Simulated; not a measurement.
Start of a relaxation of rock-salt TiN (1 1 1) on Si0.75Ge0.25, ordered (1 1 1), Ga on 2 of 4 substrate sites at each interface (film strained to the substrate, started from cuts of the bulks and a machine-learned relaxation; slabs Ge8Ga4Si28 and N28Ti28, which can lie off the formulas), prepared with a machine-learned potential:

```
CELL_PARAMETERS angstrom
      7.82439     0.00000     0.01268
      3.91205     6.77603     0.00189
     -3.70540    -1.99384    26.01931
ATOMIC_POSITIONS crystal
  Ge 0.08056 0.45175 0.07677
  Ge 0.08267 0.91165 0.06862
  Ge 0.43548 0.82934 0.19157
  Ge 0.43821 0.33877 0.19188
  Ge 0.79486 0.20654 0.31539
  Ge 0.79666 0.70527 0.31611
  Ge 0.16710 0.57941 0.44462
  Ge 0.15891 0.07903 0.43545
  Ga 0.52864 0.93220 0.56133
  Ga 0.56229 0.43015 0.56678
  Si 0.59616 0.46150 0.05676
  Si 0.50709 0.00174 0.06304
  Ga 0.72667 0.10902 0.03923
  Ga 0.74626 0.66534 0.04102
  Si 0.26014 0.55936 0.03629
  Si 0.16177 0.13224 0.03537
  Si 0.92117 0.84022 0.19249
  Si 0.92913 0.32941 0.19136
  Si 0.08645 0.49591 0.16791
  Si 0.08723 0.98484 0.16239
  Si 0.57935 0.99768 0.15817
  Si 0.59795 0.48963 0.15402
  Si 0.29454 0.20756 0.31438
  Si 0.29487 0.70606 0.31530
  Si 0.44976 0.86546 0.28546
  Si 0.44888 0.36737 0.28520
  Si 0.95525 0.36096 0.28280
  Si 0.95516 0.86188 0.28370
  Si 0.66361 0.57770 0.43787
  Si 0.65764 0.07802 0.43689
  Si 0.81151 0.23907 0.40802
  Si 0.81878 0.73690 0.40917
  Si 0.32467 0.73132 0.40666
  Si 0.32114 0.23626 0.40548
  Si 0.00290 0.99822 0.56120
  Si 0.04997 0.44266 0.56216
  Si 0.19524 0.64765 0.56412
  Si 0.18203 0.11479 0.52652
  Si 0.67739 0.09899 0.52739
  Si 0.71058 0.58925 0.52849
  N  0.26904 0.67328 0.62891
  N  0.83673 0.82171 0.63260
  N  0.41794 0.96218 0.62900
  N  0.98607 0.09910 0.62636
  N  0.55447 0.25652 0.62987
  N  0.12010 0.39047 0.62703
  N  0.69181 0.52658 0.62931
  N  0.77614 0.32113 0.72156
  N  0.34282 0.46563 0.72159
  N  0.91694 0.60555 0.72102
  N  0.48678 0.75307 0.72178
  N  0.06089 0.89494 0.72045
  N  0.63047 0.03773 0.72104
  N  0.20223 0.17998 0.71994
  N  0.28111 0.97063 0.81685
  N  0.85293 0.11275 0.81627
  N  0.42312 0.25605 0.81660
  N  0.99523 0.39854 0.81700
  N  0.56631 0.54114 0.81679
  N  0.13656 0.68494 0.81673
  N  0.71000 0.82730 0.81623
  N  0.78963 0.61521 0.91413
  N  0.35934 0.76068 0.91303
  N  0.92794 0.90550 0.91369
  N  0.50432 0.04827 0.91328
  N  0.07461 0.19009 0.91393
  N  0.64518 0.33021 0.91336
  N  0.21413 0.47698 0.91403
  Ti 0.52085 0.49658 0.67324
  Ti 0.08456 0.64246 0.66925
  Ti 0.66287 0.78029 0.66966
  Ti 0.23588 0.92915 0.66835
  Ti 0.80318 0.06860 0.66820
  Ti 0.38005 0.21147 0.66844
  Ti 0.94473 0.35553 0.66892
  Ti 0.02862 0.14515 0.76712
  Ti 0.59854 0.28826 0.76767
  Ti 0.16894 0.43113 0.76732
  Ti 0.74161 0.57414 0.76788
  Ti 0.31082 0.71843 0.76743
  Ti 0.88469 0.85988 0.76688
  Ti 0.45475 0.00424 0.76725
  Ti 0.53526 0.79275 0.86278
  Ti 0.10407 0.93813 0.86333
  Ti 0.67705 0.07955 0.86331
  Ti 0.24754 0.22440 0.86413
  Ti 0.82188 0.36377 0.86395
  Ti 0.38896 0.50737 0.86320
  Ti 0.96221 0.64982 0.86406
  Ti 0.04362 0.43933 0.96252
  Ti 0.60802 0.57713 0.95525
  Ti 0.17709 0.73489 0.95691
  Ti 0.75146 0.86619 0.95720
  Ti 0.33354 0.00926 0.95566
  Ti 0.89824 0.15502 0.95884
  Ti 0.46704 0.30355 0.95902
```

Calculation: PBE (plane waves to 420 eV, PAW). No spin–orbit coupling; the runs are not spin-polarised. Its k-point mesh 4×4×1, Fermi–Dirac width 0.05 eV.

Held fixed: cell quantities a, b, gamma; free forces relaxed under 0.04 eV/Å.

Question: What does it relax into, and how much energy is released?

Answer: The energy falls by 1.323 eV, and the end has space group P1.

```
CELL_PARAMETERS angstrom
      7.82436     0.00004     0.02368
      3.91212     6.77592    -0.03114
     -3.66843    -2.14196    25.78611
ATOMIC_POSITIONS crystal
  Ge 0.07846 0.48298 0.09068
  Ge 0.08045 0.93393 0.05630
  Ge 0.43828 0.83031 0.18389
  Ge 0.46041 0.32452 0.18676
  Ge 0.80587 0.21212 0.31467
  Ge 0.80959 0.70929 0.30922
  Ge 0.18325 0.59079 0.44607
  Ge 0.17872 0.08038 0.43007
  Ga 0.50840 0.94409 0.56060
  Ga 0.58084 0.46326 0.55743
  Si 0.58024 0.48356 0.05330
  Si 0.51381 0.99808 0.05192
  Ga 0.71975 0.13306 0.04621
  Ga 0.77077 0.65311 0.04296
  Si 0.24966 0.55999 0.03999
  Si 0.15595 0.18419 0.04008
  Si 0.92570 0.84653 0.18700
  Si 0.93527 0.32540 0.18756
  Si 0.10469 0.49714 0.17965
  Si 0.09199 0.98487 0.15294
  Si 0.59005 0.98507 0.14717
  Si 0.60544 0.48645 0.14837
  Si 0.30684 0.21163 0.30964
  Si 0.30717 0.70984 0.30962
  Si 0.46172 0.86861 0.27927
  Si 0.46835 0.36651 0.28056
  Si 0.96563 0.35918 0.27988
  Si 0.96382 0.87356 0.27928
  Si 0.68436 0.58790 0.43272
  Si 0.67077 0.08212 0.43394
  Si 0.82867 0.24382 0.40677
  Si 0.84608 0.73939 0.40343
  Si 0.33961 0.72993 0.40300
  Si 0.33117 0.25274 0.40266
  Si 0.00261 0.99746 0.56147
  Si 0.07276 0.43661 0.56224
  Si 0.21538 0.64312 0.56119
  Si 0.17518 0.11665 0.52178
  Si 0.67470 0.11255 0.52571
  Si 0.74249 0.61407 0.52349
  N  0.26484 0.66684 0.63210
  N  0.83944 0.80918 0.63460
  N  0.41646 0.95050 0.63109
  N  0.98738 0.08619 0.62841
  N  0.55220 0.23637 0.63439
  N  0.11541 0.38627 0.62876
  N  0.69226 0.51553 0.63127
  N  0.77164 0.31197 0.72238
  N  0.33882 0.45868 0.72302
  N  0.91056 0.59949 0.72217
  N  0.48525 0.74229 0.72247
  N  0.05529 0.88773 0.72271
  N  0.62586 0.02913 0.72283
  N  0.19688 0.17371 0.72127
  N  0.27264 0.96751 0.81820
  N  0.84393 0.10947 0.81860
  N  0.41688 0.25171 0.81860
  N  0.98734 0.39490 0.81850
  N  0.56033 0.53685 0.81857
  N  0.12896 0.68020 0.81843
  N  0.70196 0.82430 0.81859
  N  0.77759 0.61670 0.91451
  N  0.34834 0.76057 0.91491
  N  0.91771 0.90618 0.91586
  N  0.49328 0.04797 0.91522
  N  0.06284 0.19049 0.91403
  N  0.63589 0.33105 0.91561
  N  0.20488 0.47552 0.91400
  Ti 0.51689 0.48369 0.67221
  Ti 0.08239 0.63930 0.67313
  Ti 0.66220 0.76945 0.66939
  Ti 0.23838 0.91532 0.67314
  Ti 0.79894 0.05701 0.67008
  Ti 0.37502 0.20308 0.66984
  Ti 0.94205 0.34337 0.66886
  Ti 0.02074 0.13915 0.76940
  Ti 0.59152 0.28464 0.77037
  Ti 0.16311 0.42265 0.76937
  Ti 0.73259 0.57154 0.76959
  Ti 0.30775 0.71083 0.77045
  Ti 0.88006 0.85428 0.77007
  Ti 0.44942 0.99824 0.76976
  Ti 0.52454 0.79048 0.86612
  Ti 0.09708 0.93568 0.86655
  Ti 0.66882 0.07834 0.86822
  Ti 0.24118 0.22189 0.86684
  Ti 0.81225 0.36311 0.86711
  Ti 0.38060 0.50874 0.86607
  Ti 0.95190 0.65081 0.86742
  Ti 0.03153 0.44132 0.96172
  Ti 0.59916 0.58367 0.95820
  Ti 0.16849 0.72945 0.95774
  Ti 0.73793 0.87185 0.96219
  Ti 0.31476 0.01393 0.95696
  Ti 0.89054 0.15504 0.96358
  Ti 0.45795 0.30476 0.96262
```
